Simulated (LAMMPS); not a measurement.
Simulation of Cu (fcc), solid and liquid side by side in a cell of 960 atoms at 0 GPa.

Computed with classical MD, pair style meam, file AlSiMgCuFe.meam, run in LAMMPS.

Starting crystal:

```
Cu
1.0
    3.61000     0.00000     0.00000
    0.00000     3.61000     0.00000
    0.00000     0.00000     3.61000
Cu
4
Direct
  0.00000   0.00000   0.00000
  0.00000   0.50000   0.50000
  0.50000   0.00000   0.50000
  0.50000   0.50000   0.00000
```

Task: Give the limit of superheating of the perfect crystal, the volume of the solid at the melting point as this potential yields it.

Result: limit of superheating of the perfect crystal: 1500 K; volume of the solid at the melting point: 12.63 Å³/atom.

Caution: the error of the potential's melting point is set to 1 % at least, a picked allowance for cell size and run length.
